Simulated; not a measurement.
The reference is CdTe in the rock salt structure (space group Fm-3m, No. 225; a model cell; relaxed with 0.1 eV smearing).

```
CELL_PARAMETERS angstrom
      0.00000     3.01183     3.01183
      3.01183     0.00000     3.01183
      3.01183     3.01183     0.00000
ATOMIC_POSITIONS crystal
  Cd 0.50000 0.50000 0.50000
  Te 0.00000 0.00000 0.00000
```

Cartesian axes are those of the cell as printed.

Calculations: PBE-D3(BJ)/PAW, no spin-orbit coupling.

Strains are applied to the cell and any free atomic positions relax; under stress the whole cell relaxes.

One change was made to it. Results:

| quantity | base | after |
|---|---|---|
| volume per atom | 27.32 Å³ | 27.24 Å³ |
| energy relative to the base (free energy F) | 0 meV/atom | +0.2 meV/atom |

Task: Which of these changes matches the shifts?
(A) isotropic strain +4.98 %
(B) uniaxial stress, 0.5 GPa compression along z
(C) uniaxial stress, 5 GPa compression along x
(D) isotropic strain −0.97 %

Result: B, uniaxial stress, 0.5 GPa compression along z. For comparison, the energy relative to the base in the other runs: isotropic strain +4.98 % gives +85 meV/atom; isotropic strain −0.97 % gives +4.1 meV/atom; uniaxial stress, 5 GPa compression along x gives +17 meV/atom.

Stability under load was not tested beyond the relaxation. The base started in Pnma and relaxed to Fm-3m at this level. All final runs are without spin polarisation. This is not the structure that CdTe has at room temperature and ambient pressure.
